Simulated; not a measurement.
The starting structures come from a database of crystals and need not be the phases stable at ambient conditions.

Evanescent states of SiOs (P2_13, not sure to be the ambient phase, 8 atoms a cell, 13.5 Å³ an atom) along the normal of (110)

Computed with r2SCAN (plane waves, PAW).

The gap is the functional's own. No spin-orbit coupling. Mid-gap values are interpolated on the energy grid.

Energies count from the valence-band top; κ is the least over a 6×6 mesh across the current.

```json
[
 {"E (eV)": "0.03", "κ (1/Å)": "0.077", "where": "off Γ"},
 {"E (eV)": "0.07", "κ (1/Å)": "0.116", "where": "off Γ"},
 {"E (eV)": "0.12", "κ (1/Å)": "0.139", "where": "off Γ"},
 {"E (eV)": "0.17", "κ (1/Å)": "(withheld)", "where": "off Γ"},
 {"E (eV)": "0.23", "κ (1/Å)": "(withheld)", "where": "off Γ"},
 {"E (eV)": "0.28", "κ (1/Å)": "(withheld)", "where": "off Γ"},
 {"E (eV)": "0.33", "κ (1/Å)": "(withheld)", "where": "off Γ"},
 {"E (eV)": "0.38", "κ (1/Å)": "(withheld)", "where": "off Γ"},
 {"E (eV)": "0.42", "κ (1/Å)": "(withheld)", "where": "off Γ"},
 {"E (eV)": "0.47", "κ (1/Å)": "0.147", "where": "off Γ"},
 {"E (eV)": "0.53", "κ (1/Å)": "0.126", "where": "off Γ"},
 {"E (eV)": "0.57", "κ (1/Å)": "0.097", "where": "off Γ"}
]
```

Q: Some entries are withheld; supply them.

A: 
- 0.17, κ (1/Å): 0.157
- 0.23, κ (1/Å): 0.170
- 0.28, κ (1/Å): 0.181
- 0.33, κ (1/Å): 0.189
- 0.38, κ (1/Å): 0.178
- 0.42, κ (1/Å): 0.164
